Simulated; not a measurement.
Output of an unnamed-code run (abridged):

```
WARN output.stress: scf.convergence.dr2_threshold = 1e-7 eV (the SCF's general default) is looser than the 6e-10 eV advised for a printed stress (1e-10 eV for …
WARN output.stress: scf.exx.energy_threshold = 1e-6 eV is looser than the 6e-8 eV advised for a stress under a hybrid functional (1e-8 eV for each atom of the …
WARN dft: RAYON_NUM_THREADS=1 ignored (pool sized by the plan → 1); use --threads N
Pseudopotentials: kind: paw
Pseudopotential: Li, paw, valence charge 3
Pseudopotential: Fe, paw, valence charge 16
Pseudopotential: F, paw, valence charge 7
Crystal: 6 atoms, lattice volume = 63.492 Å³
Basis set: ecut = 420 eV, 1227 PW (Γ), exchange–correlation on 48×64×64 points (8 copies of the dense FFT grid, shifted against one another)
Bands: 32, of which v1, the nominal top of the filled ones, is band 24 counted from 1 (23 counted from 0)
Symmetry: 4 space group operations
Space group: Amm2 (ITA 38), of the structure as read, at distance tolerance 4.0e-5 Å
Magnetic group: BNS 38.187 (UNI 285), of the structure as read, at distance tolerance 4.0e-5 Å
k-points: 12 of 45 (time reversal used)
PAW frozen core: Fe, regenerated for the run's functional, and the local potential with it
PAW frozen core: F, regenerated for the run's functional, and the local potential with it
Initial density: superposition of atomic densities (chi_scale 0.1, normalization cell, long waves kept (reshape's long-wave potential 0.25 eV rms))
Starting moments: Σ|m| = 4 μB on 1 of 6 sites
Initial wavefunctions: pseudopotential atomic-orbital guess
Eigensolver: davidson
Functional: x = pbe(κ = 0.804, μ = 0.2195149727645171), c = pbe(β = 0.06672455060314922), warm-up for x = 0.75 pbe(κ = 0.804, μ = 0.2195149727645171) + 0.25 exact, c = pbe(β = 0.06672455060314922)
   [... inner SCF lines left out ...]
SCF 1 stopped early in 13 iterations: F = -7921.959803 eV  dr2 = 8.70e-6
Functional: x = 0.75 pbe(κ = 0.804, μ = 0.2195149727645171) + 0.25 exact, c = pbe(β = 0.06672455060314922)
Exchange kernel: α = 0.2500, full range, Wigner–Seitz truncation, v(0) = 6893.9165 eV·Å³, q-mesh 5×3×3, nearest image of the exchange supercell L = 13.73 Å, …
SCF 2 stopped early in 7 iterations: F = -7922.175447 eV  dr2 = 4.97e-6
hybrid outer 1: dexx = +9.448e-2 eV, tail = 3.13e-4 eV
Exchange kernel: α = 0.2500, full range, Wigner–Seitz truncation, v(0) = 6893.9165 eV·Å³, q-mesh 5×3×3, nearest image of the exchange supercell L = 13.73 Å, …
SCF 3 converged in 7 iterations: F = -7922.175073 eV  dr2 = 1.18e-10
hybrid outer 2: dexx = +6.153e-6 eV, tail = 3.28e-7 eV, Δε = 1.13e-2 eV (about 4.37e-4 eV left of the loop's levels), ΔF = 3.57e-2 eV/Å (tail 6.47e-3)
Exchange kernel: α = 0.2500, full range, Wigner–Seitz truncation, v(0) = 6893.9165 eV·Å³, q-mesh 5×3×3, nearest image of the exchange supercell L = 13.73 Å, …
SCF 4 converged in 4 iterations: F = -7922.175073 eV  dr2 = 3.24e-10
hybrid outer 3: dexx = +1.551e-8 eV, tail = 1.01e-9 eV, Δε = 5.78e-4 eV (about 5.61e-5 eV left of the loop's levels), ΔF = 6.40e-4 eV/Å (tail 2.27e-4)
Stability not checked (fock_operator)
hybrid SCF converged: 3 outer / 18 inner (+13 warm-up), last move |dexx| = 1.55e-8 eV, tail = 1.01e-9 eV
Magnetization: 5.0000 μB (26.0000 up, 21.0000 down)
Absolute magnetization: 5.0543 μB (∫|ρ↑−ρ↓|, with the PAW one-centre terms)
Spin contamination: 0.0042 ħ² per cell (⟨S²⟩ above its minimum at these occupations)
Per-site moments (μB) at R_I (Å): [(0.0024803616464888875, 0.8231482182272106), (4.0675124975039125, 0.7735483522072832), (0.11756550523841922, 0.7735483522072832), (0.11756550523841912, 0.7735483522072832), (0.14782667877959962, [...]
Free energy (F): -7922.175073 eV
Frozen-core exchange: fock
Harris-Foulkes:  -7922.175073 eV  (|F-HF|=2.95e-10)
Internal energy: -7922.175073 eV  (E = F + TS)
E sigma→0 (E₀):  -7922.175073 eV
Fermi energy:    4.050559 eV
--- Per-component energies (eV) ---
  E_band       = -826.238883
  E_kinetic    = 1186.570088
  E_local      = -5711.356742  (includes V_loc(G=0)·N_el)
  E_nonlocal   = 483.078394
  E_hartree    = 2255.539341
  E_xc         = -342.601661
  E_vxc        = -439.351869  (∫ρ·V_xc dr)
  E_exx        = -214.000505  (= α·E_x^exact, valence–valence)
  E_paw        = -2079.319926  (= ΣΔE_a)
  E_vpaw       = -428.265759  (= ΣTr[D̂ρ^β])
  E_aug_tail   = 0.009489  (compensation charges beyond the density's cutoff)
  E_ewald      = -3499.771359
  E_core_change = -0.322192  (= ΣΔE_core)
  E_smearing   = -0.000000  (= −TS)
  E_closure    = 0.000000  (closes the sum)
  Σ components = -7922.175073   (vs F -7922.175073, Δ=0.00e0)
--- Forces (eV/Å), atoms counted from 1 ---
  atom   1  Li     0.00000000     0.00000000    -0.01934853
  atom   2  Fe     0.00000000     0.00000000     0.00581929
  atom   3  F      0.00000000    -0.21028931     0.00539084
  atom   4  F      0.00000000     0.21028931     0.00539084
  atom   5  F      0.00000000     0.00000000     0.20319751
  atom   6  F      0.00000000     0.00000000    -0.20046112
  max |Σ_I F_I| component: 1.12e-5 eV/Å
--- Stress (GPa, compression-positive) ---
        2.119908       0.000000       0.000000
        0.000000       1.192357       0.000000
        0.000000       0.000000       1.856542
  P = ⅓ Tr σ = 1.7229 GPa (17.229 kbar)
  The stress holds the Pulay correction. Without it, at fixed plane waves, as pw.x and ABINIT print it: P = 1.2853 GPa
--- Band table (eV; the first three rows and the last of 24) ---
  k-point 0 ↑: bands = ["-94.8209", "-59.4541", "-59.4148", "-59.2565", "-42.1745", "-22.5176", "-21.9674", "-21.1717", "-20.9610", "-5.6218", "-5.5318", "-5.0420", "-4.6260", "-4.0823", "-2.9091", "-2.1623", "-2.1224", "-1.7552", "-1.1807", [...]
  k-point 1 ↑: bands = ["-94.8209", "-59.4541", "-59.4148", "-59.2565", "-42.1745", "-22.4481", "-21.9945", "-21.1559", "-21.0368", "-5.6258", "-5.5988", "-4.7519", "-4.4699", "-4.1172", "-2.7924", "-2.4520", "-2.0296", "-1.6844", "-1.1649", [...]
  k-point 2 ↑: bands = ["-94.8209", "-59.4541", "-59.4148", "-59.2565", "-42.1745", "-22.5135", "-21.9623", "-21.1229", "-21.0250", "-5.6159", "-5.4911", "-4.8210", "-4.6370", "-4.0986", "-2.8578", "-2.4705", "-1.9799", "-1.9362", "-1.2904", [...]
  k-point 11 ↓: bands = ["-88.1014", "-52.2432", "-52.2377", "-52.0928", "-42.1588", "-21.6783", "-21.5990", "-20.8427", "-20.5274", "-3.8055", "-3.0729", "-3.0276", "-2.9182", "-2.2102", "-1.7130", "-0.5972", "-0.3979", "-0.3649", "-0.0759", [...]
```

The structure:

```
CELL_PARAMETERS angstrom
      3.03168     0.00000     0.00000
      0.00000     3.17304     3.30011
      0.00000    -3.17304     3.30011
ATOMIC_POSITIONS crystal
  Li 0.50000 0.99716 0.99716
  Fe 0.00000 0.49613 0.49613
  F  0.00000 0.79135 0.20035
  F  0.00000 0.20035 0.79135
  F  0.50000 0.30232 0.30232
  F  0.50000 0.68969 0.68969
```
Moments meant for the start (each program seeds them in its own way; μB, in the order of the atoms Li Fe F F F F): 0.0 4.0 0.0 0.0 0.0 0.0.

Q: Write an input that gives this output.

A: Other spellings and defaults could give the same log, and not every line can be read from it. The input that was run (DFT, PBE0, plane waves, default PAW files made with PBE):

Unnamed-code input:
```yaml
crystal:
  lattice:
    - [3.031680, 0.000000, 0.000000]
    - [0.000000, 3.173042, 3.300108]
    - [0.000000, -3.173042, 3.300108]
  atoms:
    - { symbol: Li, position: [0.500000, 0.997160, 0.997160] }
    - { symbol: Fe, position: [0.000000, 0.496130, 0.496130], spin: 4.0 }
    - { symbol: F, position: [0.000000, 0.791350, 0.200350] }
    - { symbol: F, position: [0.000000, 0.200350, 0.791350] }
    - { symbol: F, position: [0.500000, 0.302320, 0.302320] }
    - { symbol: F, position: [0.500000, 0.689690, 0.689690] }
basis:
  ecutwfc: 420.0
kpoints:
  mp_grid:
    grid: [5, 3, 3]
    shift: [0.5, 0.5, 0.5]
hamiltonian:
  xc: pbe0
  pseudopotentials:
    kind: paw
magnetization:
  spin_polarized: true
scf:
  occupations:
    method: fermi_dirac
    width: 0.05
output:
  forces: true
  eigenvalues: true
  stress: true
```

The starting cell comes from a database of computed structures (which also holds hypothetical and non-ambient phases and stackings), without a prior relaxation at this level. Its lattice was rescaled by a random factor within 2.5 % of one. With one magnetic atom in the cell only a parallel order is possible. The unnamed code's pressure includes its estimate of the finite-basis (Pulay) stress. The shifted mesh does not hold Γ, so a gap read on it misses any band edge there.

The unnamed code is a program for electronic structure.
